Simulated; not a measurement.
DFT, PBE, plane waves, the program's default PAW files: TeSe2, long cell, atoms displaced (from the phase in space group 5, mp-1217269) (Se10Te5), 15 atoms. Basis and mesh were picked for this test and aren't claimed converged.

```yaml
cell: 4.60, 4.60, 26.43 Å; 91.4, 91.4, 56.8°
distance_to_the_nearest_atom: 2.38 to 2.63 Å
task: single point
k mesh: 4×4×1
hamiltonian.xc: pbe
kind_of_files: paw
scf.occupations.method: fermi_dirac
scf.occupations.width: 0.05 eV
scf.initial_density.chi_scale: 0.1
output.forces: true
binding of workers (--pin): off
k-point pools (--kpoint-pools): 1
memory maximum (--max-ram): 8GiB
accuracy: medium (default)
basis.precision: auto (default)
basis.xc_grid: 2 (default)
scf.eigensolver.kind: auto (default)
scf.convergence.dr2_threshold: 4.67018e-07 (default)
scf.lower_state_search: light (default)
k-points after symmetry: 10
bands_at_the_start: 135
electrons: 240
plane waves at Γ: 9187
cutoff (eV): 420
FFT grid: 32×32×180
symmetry_operations: 1
```

Settings of this run: scf.mixing.algorithm = anderson, scf.mixing.preconditioner = auto, scf.mixing.ndim = 1, scf.algorithm = auto; 4 threads.

```tsv
iteration	dr2 (eV)	Hψ
1	1.00e1	5037
2	1.11e0	1950
3	2.98e-1	1616
4	1.02e-1	1458
5	3.81e-2	1313
6	1.50e-2	1310
7	6.18e-3	1335
8	2.66e-3	1310
9	1.20e-3	1310
10	5.61e-4	1310
11	2.71e-4	1310
12	1.35e-4	1350
13	6.91e-5	1310
14	3.60e-5	1310
15	1.90e-5	1312
16	1.02e-5	1314
17	5.49e-6	1316
18	2.99e-6	1365
19	1.63e-6	1365
20	8.99e-7	1365
21	4.96e-7	1369
22	2.73e-7	3041
```

It converged after 22 SCF iterations.

### Question
The cycle is slow. Which setting should be changed?

### Answer
Several could match; the one computed here: scf.mixing.ndim = not set (11 SCF iterations) or scf.mixing.ndim = 16 (11 SCF iterations) or scf.mixing.ndim = 4 (12 SCF iterations), all else kept. With more settings changed, the fewest of all runs of this system: scf.mixing.algorithm = auto (default), scf.mixing.ndim = not set, scf.algorithm = direct_min (8). In that run the program took: scf.eigensolver.kind band_cg, --slots 4. The first change moves the result by: energy under 0.001 meV/atom, forces (largest component) 0.061 meV/Å. Counts are of single runs.

Keys are those of the program.
